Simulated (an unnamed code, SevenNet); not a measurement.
For ideal AlB2-type YSi₂ with every silicon site filled (the real AlB2-type phase has silicon vacancies), the machine-learned potential SevenNet-l3i5 (trained on PBE and PBE+U data) gives:

- lattice parameter a: 4.105 Å
- lattice parameter c: 3.967 Å

**Question.** What does r²SCAN-D4 in the unnamed code (PAW) give for the same quantities?

**Answer.** 
- lattice constant a: 4.059 Å (drops by 1.1 %)
- lattice parameter c: 3.976 Å (rises by 0.2 %)

Changes are worked out from the printed values.

Unless a cell is named, each level is at its own relaxed cell (SevenNet-l3i5 19.30, r²SCAN-D4 18.91 Å³/atom).

Caveats: the relaxation could not lower the start's symmetry, so the cell can be a saddle point above a distorted one (SevenNet-l3i5, r²SCAN-D4). The unnamed code's density-functional and Hartree–Fock values are scalar-relativistic unless marked +SOC, with PAW data made under PBE.

The unnamed code is a first-principles code.
